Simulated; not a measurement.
Band offset of CdS/CdSe (11-20) on CdS by the potential line-up, from a (11-20) superlattice of 6 layers of CdS and 4 of CdSe (both in the wurtzite type), in-plane lattice that of CdS; the cell holds Cd20S12Se8. Offsets are the edge of CdSe less that of CdS.

All values below come from PBE (plane waves to 420 eV, PAW). No spin–orbit coupling; PBE gaps are too small against experiment. Its k-point mesh 4×4×1, Fermi–Dirac width 0.01 eV.

```json
[
 {"quantity (eV)": "valence edge over the bulk's mean potential (PBE)", "CdS": "0.896", "CdSe": "0.674"},
 {"quantity (eV)": "conduction edge over the same (PBE)", "CdS": "2.008", "CdSe": "1.234"}
]
```

In the superlattice the mean electrostatic potential energy in CdSe lies +0.670 eV against that in CdS (PBE).

Problem. Work out the offsets.

Solution. Valence: 0.674 − (0.896) + (+0.670) = +0.448 eV. Conduction: 1.234 − (2.008) + (+0.670) = -0.104 eV.
